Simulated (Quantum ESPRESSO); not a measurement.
**How a calculation on Mg2Au (Pnma, 12 atoms in the cell) responds to its settings**

```
Mg2Au
1.0
    6.19823     0.00000     0.00000
    0.00000     4.33762     0.00000
    0.00000     0.00000     8.49967
Mg Au
8 4
Direct
  0.45884   0.25000   0.19442
  0.54116   0.75000   0.80558
  0.04116   0.75000   0.69442
  0.95884   0.25000   0.30558
  0.66563   0.75000   0.43998
  0.33437   0.25000   0.56002
  0.83437   0.25000   0.93998
  0.16563   0.75000   0.06002
  0.26842   0.25000   0.87785
  0.73158   0.75000   0.12215
  0.23158   0.75000   0.37785
  0.76842   0.25000   0.62215
```

Base run A: PBEsol, GBRV 1.5 ultrasoft (PBESOL) pseudopotentials run with Quantum ESPRESSO, self-consistent single point.

Its settings: ecutwfc = 40 Ry; ecutrho = 320 Ry; occupations = smearing; smearing = cold; degauss = 0.0073499 Ry; potentials = {Mg: mg_pbesol_v1.4.uspp.F.UPF, Au: au_pbesol_v1.uspp.F.UPF}; K_POINTS = automatic 5 6 3 1 1 1; conv_thr = 1e-10 Ry.

The starting cell comes from a database of computed structures (which also holds hypothetical and non-ambient phases and stackings), without a prior relaxation at this level.

ΔF is the free energy per atom less that of run A. 

Run A gave: pressure (GPa) -0.30; largest force (eV/Å) 0.037; TS (meV/atom) -0.1.

Runs:
- B: degauss = 0.000146997 Ry
- C: degauss = 0.000734986 Ry
- D: degauss = 0.0018375 Ry
- E: degauss = 0.0036749 Ry
- F: degauss = 0.011025 Ry
- G: degauss = 0.0147 Ry
- H: degauss = 0.036749 Ry

Task: What does run H change against A?

Result: The free energy stays essentially unchanged (within 1 meV/atom), the pressure stays near -0.31 GPa while the yy stress (positive for compression) goes from 1.52 to 0.69 GPa and the largest force goes from 0.037 to 0.027 eV/Å.

Task: What does run C change against A?

Result: The free energy stays essentially unchanged (within 1 meV/atom), the pressure hardly changes (-0.30 to -0.32 GPa) and the largest force goes from 0.037 to 0.045 eV/Å.

| run | ΔF (meV/atom) | pressure (GPa) | largest force (eV/Å) | TS (meV/atom) |
|---|---|---|---|---|
| A | 0.00 | -0.30 | 0.037 | -0.1 |
| B | 0.05 | -0.32 | 0.045 | 0.0 |
| C | 0.03 | -0.32 | 0.045 | 0.0 |
| D | 0.01 | -0.33 | 0.043 | 0.0 |
| E | 0.03 | -0.32 | 0.042 | 0.1 |
| F | 0.03 | -0.30 | 0.036 | 0.0 |
| G | -0.04 | -0.31 | 0.036 | 0.5 |
| H | -0.66 | -0.31 | 0.027 | 0.7 |
